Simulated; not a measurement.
Zinc-blende GaN, strained to Imm2, PBE with spin-orbit coupling, rigid bands: Condition of this run: uniaxial stress along [110] of -20 GPa (compression positive) (the target of the relaxation). band gap 1.17 eV, N_c = 1.26e18 cm⁻³ and N_v = 1.23e19 cm⁻³ at 300 K, conductivity masses along y (a = (0.09, 2.36, 2.12) Å; b = (2.36, 0.09, 2.12) Å; c = (2.45, 2.45, 0.00) Å) of 0.151 mₑ (electrons) and 0.979 mₑ (holes). Take k_BT = 0.02585 eV.

Question: Find the intrinsic carrier density and the intrinsic Fermi level.

Answer: n_i = √(N_c N_v) exp(−E_g/2k_BT) = 3.94e18 × exp(−22.63) = 5.9e8 cm⁻³. The level lies (k_BT/2) ln(N_v/N_c) = 29 meV from mid-gap (positive towards the conduction band). Each 0.1 eV added to the gap lowers n_i by a factor of 6.9.

Question: A film of it is 8 nm thick, with its normal along the direction named. Estimate the confinement energies in an infinite well.

Answer: ħ²π²/(2m t²) = 0.376 eV·nm²/(m/mₑ × t²) gives 38.9 meV for electrons and 6.00 meV for holes, so the gap would widen to about 1.21 eV. Finite barriers and nonparabolic bands lower this, and with several valleys or bands the heaviest mass along the normal sets the lowest level, not this average.

Question: What thermal injection velocity √(2k_BT/πm) limits a ballistic channel along the direction named?

Answer: 1.38e7 cm/s for electrons and 5.44e6 cm/s for holes, a ratio of √(m_h/m_e) = 2.55, for dilute carriers.

Rigid, parabolic bands with the computed gap, which PBE puts far too low in GaN, so the real n_i is lower by many orders of magnitude; masses take one relaxation time for all states. Geometry: cell and atoms relaxed with PBEsol.
